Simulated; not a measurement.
# Effect of non-magnetic on Mn3GaN

Consider Mn₃GaN in the anti-perovskite structure (space group Pm-3m, No. 221; a = 3.7225 Å; ferromagnetic).

Modification: spin polarisation is switched off and the cell is relaxed again.

All numbers come from an electronic-structure code, PBEsol, PAW, cutoff 420 eV, no spin-orbit coupling. Settings: 13×13×13 k-points, 0.05 eV Fermi–Dirac smearing.

```tsv
quantity	base	changed	shift
lattice parameter a	3.723 Å	3.711 Å	-0.012 Å
space group (of the atoms, moments ignored)	Pm-3m (No. 221)	Pm-3m (No. 221)	–
shortest interatomic distance	1.861 Å	1.855 Å	-0.006 Å
energy relative to the base (σ→0) (to 0.01 eV only: unlike meshes or grids)	0.00 eV/atom	+0.06 eV/atom	+0.06 eV/atom
band gap	zero	zero	–
```

Final structure:

```xyz
5
Lattice="3.7108 0.0000 0.0000 0.0000 3.7108 0.0000 0.0000 0.0000 3.7108" Properties=species:S:1:pos:R:3 pbc="T T T"
Mn     1.8554     1.8554     0.0000
Mn     0.0000     1.8554     1.8554
Mn     1.8554     0.0000     1.8554
Ga     0.0000     0.0000     0.0000
N      1.8554     1.8554     1.8554
```

Cost of the whole job for the changed cell (relaxation, final SCF and bands): around 40 core-seconds (rough).

The magnetic state is the one reached from the starting moments; the real material's order can differ, and small cells can't hold many antiferromagnetic ones. Stability against distortions was not tested. Spin-polarised in the final run: base; the other runs are not.
